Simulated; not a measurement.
Levels about the gap of amorphous Ti₂₀O₄₀ (60 atoms in a cell of 788 Å³, 3.37 g/cm³; zone centre alone, so wide bands show as single levels with stretches between that a denser mesh fills), at the geometry that PBE relaxed, where it gives 2.2 GPa on a denser mesh. The participation number counts the atoms over which a state spreads; weights are charges in smoothed Voronoi cells. The levels come from a single point, so bond lengths are those of that geometry. Method of the levels: PBE, scalar-relativistic without spin-orbit coupling. Sampling: the zone centre alone; Fermi-Dirac width 0.02 eV; no spin polarisation. At PBE the levels at both edges of the gap are localised (band-tail or defect states).

The cell was made by melting and quenching with the CHGNet potential and then relaxed with DFT. O atoms were pushed apart under 1.9 Å during the dynamics, to hinder bonds among them. The hot cell started wider than the set density and was brought back towards it in steps. It is the lowest in DFT energy of 8 quenches. It is a model cell: composition and starting density were chosen by hand, and all elements were melted together. No dispersion term was used. A short ab initio anneal came between quench and relaxation. Its density started from a set value of 3.37 and ended at 3.37 g/cm³. The simulated quench (nominally 120 K/ps over its main leg) is rapid and tends to freeze in more defects than a deposited or slowly cooled glass has. Values belong to this one cell and scatter from quench to quench. The volume was held where the preparation left it and the shape relaxed, at a PBE pressure of 2.2 GPa. Stress components on the final sampling reach 2.2 GPa. On a 2×2×2 Γ-centred mesh force components of up to 0.17 eV/Å stay, since the relaxation ran on the zone centre alone.

| E - E(highest filled), eV | filling | participation number | largest on | weight O | weight Ti |
|---|---|---|---|---|---|
| -0.33 | filled | 22.1 | O, 3 neighbours | 0.92 | 0.08 |
| -0.33 | filled | 27.3 | O, 3 neighbours | 0.93 | 0.07 |
| -0.25 | filled | 19.7 | O, 3 neighbours | 0.93 | 0.07 |
| -0.24 | filled | 16.0 | O, 2 neighbours | 0.95 | 0.05 |
| -0.18 | filled | 21.2 | O, 3 neighbours | 0.95 | 0.05 |
| -0.09 | filled | 13.6 | O, 2 neighbours | 0.93 | 0.07 |
| 0.00 | filled | 7.5 | O, 3 neighbours | 0.90 | 0.10 |
| 2.80 | empty | 6.6 | Ti, 6 neighbours | 0.18 | 0.82 |
| 2.89 | empty | 18.0 | Ti, 6 neighbours | 0.19 | 0.81 |
| 2.91 | empty | 14.3 | Ti, 5 neighbours | 0.19 | 0.81 |
| 2.98 | empty | 20.5 | Ti, 5 neighbours | 0.21 | 0.79 |
| 3.01 | empty | 14.5 | Ti, 5 neighbours | 0.20 | 0.80 |
| 3.06 | empty | 12.3 | Ti, 6 neighbours | 0.19 | 0.81 |
| 3.12 | empty | 18.2 | Ti, 6 neighbours | 0.19 | 0.81 |

Most localised among these is the empty level at +2.80 eV, on a Ti atom, which has 6 neighbours (O 1.87 Å, O 1.95 Å, O 1.99 Å, O 2.00 Å, O 2.03 Å, O 2.07 Å).
